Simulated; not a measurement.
# Short convergence ladders for C (R-3m, 2 atoms in the cell)

```
C
1.0
    0.00000     1.79242     1.79242
    1.79242     0.00000     1.79242
    1.79242     1.79242     0.00000
C
2
Direct
  0.00805   0.00805   0.00805
  0.25000   0.25000   0.25000
```

Base method: PBE, PAW files (plane waves).

Base settings: basis.ecutwfc = 420 eV; kpoints.mp_grid.grid = 12 12 12; hamiltonian.xc = pbe; hamiltonian.pseudopotentials = {kind: paw} (the program's default PAW files); scf.occupations.method = fermi_dirac; scf.occupations.width = 0.01 eV.

The count of work is k-points × plane waves × bands × iterations; it is no time. 

**The cutoff for other potential files**

Level: DFT, PBE, plane waves, harder PAW files (source: dft).

In this ladder: hamiltonian.pseudopotentials = {kind: paw, source: dft}.

The second cell is the first with its lattice scaled by 0.98.

The mesh stays at the base's, so the ladder's end is converged at best in this setting alone.

The first pressure column holds the program's estimate of the finite-basis (Pulay) stress, which hides part of the cutoff error; the other is without it.

Only quantities that move along the ladder and can be compared are tabulated.

```csv
basis.ecutwfc,free energy less the last step's (meV/atom),energy of the compressed cell less the first (meV/atom),pressure (GPa),pressure without the Pulay estimate (GPa),largest difference of a force vector from the last step's (eV/Å),count of work / last
370 eV,456.02,10.71,-7.69,-42.86,0.010,0.094
450 eV,149.54,26.23,-0.47,-21.60,0.082,0.14
575 eV,14.59,21.10,-3.51,-6.72,0.005,0.19
695 eV,1.04,20.45,-3.85,-4.11,0.000,0.29
820 eV,0.36,20.44,-3.85,-3.86,0.000,0.34
985 eV,0.17,20.43,-3.86,-3.88,0.000,0.48
1230 eV,0.07,20.42,-3.86,-3.86,0.000,0.63
1640 eV,0.00,20.42,-3.86,-3.86,0.000,1.0
```

Coarsest basis.ecutwfc that holds the free energy within 0.5 meV/atom of the last step, with all finer ones: 820 eV, at 0.34 of the last step's count of work; the step before is off by 1.0 meV/atom.

Coarsest basis.ecutwfc that holds the pressure within 0.05 GPa of the last step, with all finer ones: 695 eV, at 0.29 of the last step's count of work; the step before is off by 0.35 GPa.

Coarsest basis.ecutwfc that holds the energy of the compressed cell less the first within 0.5 meV/atom of the last step, with all finer ones: 695 eV, at 0.29 of the last step's count of work; the step before is off by 0.69 meV/atom.

The energy difference between the two cells stays within 1 meV/atom of the last step's from 575 eV on, the total only from 820 eV on: much of the error is common to both cells and cancels.

At the lowest cutoff the pressure without the Pulay estimate lies 39.0 GPa under the last step's, the usual sign of Pulay stress in an incomplete plane-wave basis.

**The density cutoff**

The second cell is the first with its lattice scaled by 0.98.

The mesh stays at the base's, so the ladder's end is converged at best in this setting alone.

Only quantities that move along the ladder and can be compared are tabulated.

| basis.ecutrho_ratio | free energy less the last step's (meV/atom) | energy of the compressed cell less the first (meV/atom) | pressure (GPa) |
|---|---|---|---|
| 2 | -1.30 | 21.00 | -3.53 |
| 3 | 0.01 | 20.52 | -3.79 |
| 4 | 0.00 | 20.51 | -3.79 |
| 5 | 0.00 | 20.51 | -3.79 |
| 6 | 0.00 | 20.51 | -3.79 |
| 8 | 0.00 | 20.51 | -3.79 |
| 10 | 0.00 | 20.51 | -3.79 |
| 12 | 0.00 | 20.51 | -3.79 |
| 16 | 0.00 | 20.51 | -3.79 |

Coarsest basis.ecutrho_ratio that holds the free energy within 1 meV/atom of the last step, with all finer ones: 3; the step before is off by 1.3 meV/atom.

Coarsest basis.ecutrho_ratio that holds the pressure within 0.05 GPa of the last step, with all finer ones: 3; the step before is off by 0.26 GPa.

Coarsest basis.ecutrho_ratio that holds the energy of the compressed cell less the first within 0.2 meV/atom of the last step, with all finer ones: 3; the step before is off by 0.49 meV/atom.

The energy difference between the two cells stays within 1 meV/atom of the last step's from 2 on, the total only from 3 on: much of the error is common to both cells and cancels.

On the base run: the starting cell has typed, rounded lattice constants, without a prior relaxation at this level. Its lattice was rescaled by up to half a per cent. One atom was moved a little off its site on purpose. In the base run, with a pressure of about -4 GPa the cell is away from its equilibrium volume at this level. In the base run, forces exceed 1 eV/Å.

Keys are those of the program.
